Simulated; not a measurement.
Functionals compared on a W slab with (100) faces (11 atoms a cell, 11 planes), at the in-plane lattice given, in the program (plane waves, PAW). The structure was relaxed with PBE; the other rows are single points on it. Cutoff 420 eV (500 eV for r2SCAN).

End structure:

```xyz
11
Lattice="3.1650 0.0000 0.0000 0.0000 3.1650 0.0000 0.0000 0.0000 33.0000" Properties=species:S:1:pos:R:3 pbc="T T T"
W      0.0000     0.0000     8.0729
W      1.5825     1.5825     9.4946
W      0.0000     0.0000    11.1331
W      1.5825     1.5825    12.7128
W      0.0000     0.0000    14.3180
W      1.5825     1.5825    15.9125
W      0.0000     0.0000    17.5070
W      1.5825     1.5825    19.1122
W      0.0000     0.0000    20.6919
W      1.5825     1.5825    22.3304
W      0.0000     0.0000    23.7521
```

Set-up: 11 atoms; mesh 9x9x1; 0.1 eV smearing; dipole correction on; all atoms relaxed; held to the start's symmetry, so lower structures may exist; no spin, no spin-orbit, no U. These notes are the PBE run's.

```json
[
 {"functional": "PBE", "work function of the top face (eV)": "4.13", "rough cost of the single point": "–"},
 {"functional": "r2SCAN", "work function of the top face (eV)": "[?]", "rough cost of the single point": "very roughly 80 core-seconds"}
]
```

Question: Complete the blanks.

Answer: 
- r2SCAN, work function of the top face (eV): 4.09

The program is an electronic-structure code.
